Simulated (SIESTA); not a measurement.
Worked example: self-consistent single point of Sc₃SnB (P4mm, 5 atoms in the cell) in SIESTA.

Method: GGA PBEsol, numerical atomic orbitals TZDP, PseudoDojo PBEsol standard norm-conserving potentials (rewritten from UPF to PSML) run with SIESTA 5.4.2.

```xyz
5
Lattice="4.6400 0.0000 0.0000 0.0000 4.6400 0.0000 0.0000 0.0000 4.6400" Properties=species:S:1:pos:R:3 pbc="T T T"
Sc     2.3200     0.0000     2.3200
Sc     0.0500     2.3200     2.3200
Sc     2.3200     2.3200     0.0000
Sn     0.0000     0.0000     0.0000
B      2.3200     2.3200     2.3200
```

Reference input (self-consistent single point, DFT, GGA PBEsol, numerical atomic orbitals DZP, PseudoDojo PBEsol standard norm-conserving potentials (rewritten from UPF to PSML)): XC.functional = GGA; XC.authors = PBEsol; potentials = PseudoDojo PBEsol standard; PAO.BasisSize = DZP; PAO.EnergyShift = 0.005 Ry; MeshCutoff = 300 Ry; kgrid.MonkhorstPack = 3 3 3; OccupationFunction = FD; ElectronicTemperature = 100 meV; MaxSCFIterations = 150; SCF.Mixer.Method = Pulay; SCF.Mixer.Weight = 0.1. This run's input differs from it in these lines:

```diff
@@ -28,3 +28,3 @@
 XC.authors                   PBEsol
-PAO.BasisSize                DZP
+PAO.BasisSize                TZDP
 PAO.EnergyShift              0.005 Ry
```

Output, abridged:

```
reinit: Reading from file input.fdf

reinit: System Name: Sc3SnB
reinit: System Label: siesta

POLgen: Polarization orbital for state 2p
Split-norm parameter is too small, (degenerate 2nd zeta):   0.150000

Stopping Program from Node:    0
Stopping Program from Node:    0
```

The program stopped while building the basis, before any SCF iteration. TZDP asks for a second zeta of the polarization orbitals, where DZP has one, and for boron's 2p state the split-norm parameter of 0.15 was too small to make it.

The starting cell comes from a database of computed structures (which also holds hypothetical and non-ambient phases and stackings), without a prior relaxation at this level. Its lattice was rescaled by up to half a per cent. One atom was moved a little off its site on purpose.
